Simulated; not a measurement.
The parent structure is MgSe in the rock salt structure (space group Fm-3m, No. 225; a = 5.450 Å).

Levels (PAW): PBEsol (420 eV, scalar-relativistic without spin-orbit coupling); r2SCAN (500 eV, without spin-orbit coupling).

Its gap is 1.78 eV with PBEsol and 2.50 eV with r2SCAN.

Perturbation: every Se is replaced by O, then cell and atoms are relaxed.

With PBEsol the gap becomes 4.62 eV.

Task: If the r2SCAN correction stayed the same, what would the r2SCAN gap be, and what does the r2SCAN run give?

Result: A rigid correction of +0.72 eV gives 5.34 eV. The r2SCAN run gives 5.61 eV, so the correction itself changes by +0.27 eV.

Single points use the geometry relaxed with PBEsol. No phonon test of stability was made.
